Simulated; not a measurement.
Take Yb in the fcc (Cu type) structure (space group Fm-3m, No. 225; a = 5.2227 Å) as the base. Axes: x, y, z lie along the cube axes.

Level of theory: PBE (PAW; 420 eV plane waves; spin-orbit coupling left out), earlier PAW set.

Base values:

- Volume per atom: 35.61 Å³
- Pressure: 0.0 GPa

It is then changed as follows: biaxial strain −4.66 %, plane normal [110], relaxed out of plane (Cartesian); in-plane vectors clamped, the third vector and the atoms free.

**Question.** What does the calculation give for the energy relative to the base after the change?

**Answer.** The energy goes up by 24 meV/atom.

**Question.** What happens to the volume per atom?

**Answer.** The volume per atom drops by 2.488 Å³ to 33.13 Å³.

**Question.** Estimate the effect on the pressure.

**Answer.** The pressure (mean of the normal stresses, compression positive) goes from zero to 1.6 GPa.

The state of the 4f shell was not checked for lower solutions. No phonon test of stability was made. Starting moments died away, wholly or in part, for the base; another magnetic solution may exist. All final runs are without spin polarisation. Gaps under 0.05 eV, about the width of the smearing, are given as zero.
